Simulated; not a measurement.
A periodic model of amorphous Al42O67 on wurtzite AlN (0001): Atoms 1 to 120 are the crystal's; the lateral cell is the crystal's, and c was relaxed.

```
CELL_PARAMETERS angstrom
      9.39076     0.00000     0.00000
      0.00000    10.84352     0.00000
      0.00000     0.00000    24.83766
ATOMIC_POSITIONS crystal
  Al 0.01065 0.16541 0.03333
  Al 0.17165 0.41143 0.03614
  Al 0.01097 0.65721 0.00890
  Al 0.17397 0.91276 0.03561
  Al 0.33224 0.16120 0.03613
  Al 0.51362 0.41876 0.03300
  Al 0.34318 0.66770 0.03796
  Al 0.50898 0.90687 0.03539
  Al 0.67035 0.16913 0.02874
  Al 0.84365 0.41383 0.03192
  Al 0.67423 0.66330 0.03534
  Al 0.83899 0.91057 0.03668
  Al 0.17427 0.08199 0.13692
  Al 0.00728 0.33123 0.13627
  Al 0.17577 0.58201 0.13410
  Al 0.00895 0.83278 0.13435
  Al 0.51100 0.08241 0.13469
  Al 0.34391 0.33090 0.13562
  Al 0.50976 0.58189 0.13624
  Al 0.34184 0.83370 0.13745
  Al 0.84040 0.08423 0.13441
  Al 0.67689 0.33215 0.13501
  Al 0.84237 0.58119 0.13402
  Al 0.67465 0.83108 0.13687
  Al 0.00733 0.16626 0.23713
  Al 0.17515 0.41540 0.23646
  Al 0.00841 0.66610 0.23484
  Al 0.17399 0.91562 0.23708
  Al 0.34293 0.16579 0.23717
  Al 0.50844 0.41564 0.23716
  Al 0.34174 0.66498 0.23652
  Al 0.50811 0.91727 0.23709
  Al 0.67435 0.16612 0.23653
  Al 0.84151 0.41530 0.23674
  Al 0.67445 0.66431 0.23654
  Al 0.84271 0.91651 0.23586
  Al 0.17456 0.08264 0.33715
  Al 0.00793 0.33309 0.33875
  Al 0.17302 0.58313 0.33681
  Al 0.00803 0.83145 0.33796
  Al 0.50860 0.08342 0.34007
  Al 0.34092 0.33332 0.33840
  Al 0.50600 0.58163 0.33926
  Al 0.34175 0.83196 0.33703
  Al 0.83962 0.08335 0.33703
  Al 0.67365 0.33254 0.33809
  Al 0.84170 0.58220 0.33619
  Al 0.67496 0.83259 0.33507
  Al 0.00538 0.16402 0.43686
  Al 0.17404 0.42100 0.43885
  Al 0.00417 0.66307 0.43983
  Al 0.17756 0.91632 0.43704
  Al 0.33736 0.16769 0.43876
  Al 0.50797 0.41338 0.44122
  Al 0.33360 0.66627 0.43972
  Al 0.51210 0.91112 0.43722
  Al 0.67709 0.17049 0.44208
  Al 0.83865 0.41801 0.43835
  Al 0.67575 0.66702 0.43514
  Al 0.83890 0.91618 0.43531
  N  0.17150 0.07781 0.00995
  N  0.01294 0.33010 0.00473
  N  0.17719 0.57937 0.02763
  N  0.00642 0.82561 0.02138
  N  0.50030 0.07681 0.01846
  N  0.34368 0.32992 0.02164
  N  0.50351 0.58556 0.01111
  N  0.33922 0.82999 0.00976
  N  0.84013 0.08034 0.02152
  N  0.67737 0.33545 0.00363
  N  0.83145 0.57777 0.00892
  N  0.67695 0.82862 0.01032
  N  0.00979 0.16622 0.11109
  N  0.17495 0.41172 0.11337
  N  0.00893 0.66638 0.11570
  N  0.17734 0.91697 0.11271
  N  0.34097 0.16353 0.11272
  N  0.51051 0.41576 0.11071
  N  0.34476 0.66767 0.11423
  N  0.50868 0.91427 0.11189
  N  0.67530 0.16849 0.10955
  N  0.84334 0.41381 0.10927
  N  0.67496 0.66518 0.11194
  N  0.83912 0.91614 0.11371
  N  0.17476 0.08310 0.21373
  N  0.00775 0.33215 0.21270
  N  0.17577 0.58139 0.21219
  N  0.00869 0.83355 0.21210
  N  0.50881 0.08269 0.21184
  N  0.34276 0.33192 0.21272
  N  0.50833 0.58125 0.21265
  N  0.34182 0.83300 0.21389
  N  0.84117 0.08380 0.21210
  N  0.67491 0.33271 0.21212
  N  0.84095 0.58107 0.21185
  N  0.67428 0.83197 0.21360
  N  0.00755 0.16675 0.31406
  N  0.17413 0.41536 0.31365
  N  0.00743 0.66661 0.31201
  N  0.17425 0.91561 0.31403
  N  0.34262 0.16607 0.31460
  N  0.50732 0.41610 0.31406
  N  0.34154 0.66526 0.31351
  N  0.50737 0.91831 0.31385
  N  0.67271 0.16617 0.31354
  N  0.84123 0.41444 0.31347
  N  0.67248 0.66427 0.31329
  N  0.84294 0.91656 0.31293
  N  0.17411 0.08279 0.41373
  N  0.00822 0.33284 0.41715
  N  0.17117 0.58378 0.41288
  N  0.00900 0.83213 0.41649
  N  0.50804 0.08320 0.41984
  N  0.33987 0.33376 0.41554
  N  0.50354 0.58141 0.41810
  N  0.34217 0.83189 0.41361
  N  0.83800 0.08415 0.41330
  N  0.67240 0.33303 0.41440
  N  0.84085 0.58184 0.41158
  N  0.67561 0.83270 0.41031
  Al 0.69966 0.17416 0.77287
  Al 0.87644 0.92768 0.76419
  Al 0.70214 0.82232 0.54417
  Al 0.32559 0.36138 0.88210
  Al 0.81544 0.07950 0.66731
  Al 0.52516 0.72163 0.71397
  Al 0.16900 0.58569 0.88440
  Al 0.30534 0.71324 0.77985
  Al 0.19786 0.43206 0.77496
  Al 0.53640 0.92879 0.76410
  Al 0.31960 0.47428 0.65180
  Al 0.22226 0.20328 0.64900
  Al 0.02805 0.21218 0.73694
  Al 0.35289 0.83948 0.93319
  Al 0.91814 0.01039 0.88982
  Al 0.33078 0.33614 0.53949
  Al 0.87136 0.39279 0.82126
  Al 0.34738 0.83101 0.53703
  Al 0.81598 0.60245 0.73150
  Al 0.95434 0.68829 0.63003
  Al 0.82222 0.58240 0.54527
  Al 0.45224 0.13830 0.90661
  Al 0.04963 0.95184 0.64046
  Al 0.17693 0.07656 0.93267
  Al 0.54455 0.23011 0.66337
  Al 0.20230 0.98100 0.75231
  Al 0.00596 0.44496 0.66849
  Al 0.25512 0.76715 0.64957
  Al 0.10233 0.82540 0.85738
  Al 0.68963 0.83070 0.93340
  Al 0.38787 0.19569 0.77415
  Al 0.83507 0.07626 0.53869
  Al 0.02204 0.31928 0.92664
  Al 0.49691 0.59916 0.93449
  Al 0.67916 0.35333 0.55018
  Al 0.67204 0.36105 0.92573
  Al 0.49676 0.97846 0.63695
  Al 0.83931 0.57132 0.93145
  Al 0.66544 0.46206 0.65390
  Al 0.85351 0.70549 0.82969
  Al 0.15577 0.58195 0.54936
  Al 0.16694 0.08174 0.53753
  O  0.89213 0.04426 0.60432
  O  0.81488 0.42957 0.50861
  O  0.62452 0.95056 0.58291
  O  0.33810 0.68721 0.70696
  O  0.64705 0.61232 0.69556
  O  0.49008 0.77024 0.78429
  O  0.81442 0.92915 0.50630
  O  0.19838 0.84417 0.79461
  O  0.25101 0.57138 0.80724
  O  0.79285 0.71674 0.89860
  O  0.80496 0.76358 0.76501
  O  0.08195 0.93892 0.91170
  O  0.03965 0.05677 0.77010
  O  0.80890 0.73109 0.59137
  O  0.03264 0.59955 0.93998
  O  0.53372 0.87719 0.69486
  O  0.04388 0.27473 0.66606
  O  0.08605 0.79852 0.61327
  O  0.48603 0.41118 0.67015
  O  0.35046 0.51803 0.90869
  O  0.83945 0.18182 0.72305
  O  0.75502 0.97427 0.91610
  O  0.81773 0.54449 0.80221
  O  0.27020 0.60593 0.61155
  O  0.82583 0.44619 0.69440
  O  0.00151 0.15735 0.91042
  O  0.51421 0.30210 0.89813
  O  0.68688 0.50778 0.58648
  O  0.63470 0.07775 0.66539
  O  0.70454 0.68131 0.50429
  O  0.27832 0.21652 0.91792
  O  0.67395 0.29292 0.61822
  O  0.32121 0.33041 0.80878
  O  0.27675 0.34100 0.60771
  O  0.38303 0.02364 0.77113
  O  0.99942 0.63273 0.51059
  O  0.49566 0.14130 0.83571
  O  0.18783 0.45958 0.70341
  O  0.92716 0.89723 0.83418
  O  0.71264 0.18970 0.51412
  O  0.13296 0.41008 0.88380
  O  0.28890 0.68680 0.51072
  O  0.90748 0.94335 0.69198
  O  0.19676 0.91227 0.68814
  O  0.37386 0.85563 0.60654
  O  0.21634 0.93652 0.50930
  O  0.00153 0.53363 0.60148
  O  0.51566 0.86480 0.50736
  O  0.76307 0.26511 0.82474
  O  0.40055 0.13285 0.63952
  O  0.24431 0.74483 0.89410
  O  0.50401 0.37592 0.51427
  O  0.86099 0.39859 0.90274
  O  0.65222 0.52151 0.91691
  O  0.35024 0.99605 0.91448
  O  0.56506 0.11308 0.96497
  O  0.97632 0.63622 0.69577
  O  0.23253 0.18862 0.72545
  O  0.20624 0.44168 0.51090
  O  0.02650 0.35187 0.78109
  O  0.29798 0.18613 0.51148
  O  0.70098 0.00444 0.77816
  O  0.15381 0.07540 0.60757
  O  0.54621 0.22962 0.73756
  O  0.03125 0.67391 0.84448
  O  0.51783 0.76287 0.91932
  O  0.00333 0.12911 0.50829
```

The numbers are results of PBE, scalar-relativistic without spin-orbit coupling (plane waves to 420 eV, PAW), not measurements.

The film was packed at random, melted and quenched on the CHGNet potential while the crystal's atoms were held, annealed with the faces free, and all was then relaxed with DFT. O and N atoms were pushed apart under 1.9 Å during the dynamics, to hinder bonds among them. The hot cell started wider than the set density and was brought back towards it in steps. It is the lowest in DFT energy of 8 quenches. It is a model cell: composition and starting density were chosen by hand. No dispersion term was used.

Cut-offs for bonds: Al-Al 2.66 Å, Al-N 2.16 Å, Al-O 2.32 Å, N-N 1.70 Å, N-O 1.64 Å, O-O 1.58 Å. Two cations that share two anions don't count as bonded, nor two that share one unless they lie closer than Al-Al 2.59 Å.

Problem. Which bonds join crystal and film, and how many per nm² of interface (two interfaces a cell)?

Solution. Al-O: 14 (6.9 per nm²), N-Al: 7 (3.4 per nm²), N-O: 1 (0.5 per nm²).

Problem. Give the coordination and bond lengths of the film's atoms.

Solution. 
| Item | Result |
|---|---|
| Mean coordination of Al by anions | 4.57 (20 with 4, 20 with 5, 2 with 6) |
| Mean coordination of O | 2.99 (4 with 2, 60 with 3, 3 with 4) |
| Mean Al-O bond | 1.849 Å (spread 0.087 Å) |
| Mean Al-N bond | 1.926 Å (spread 0.017 Å) |
| Bond angle at Al | mean 107.3°, spread 22.5° |
| Bond angle at O | mean 116.1°, spread 16.0° |
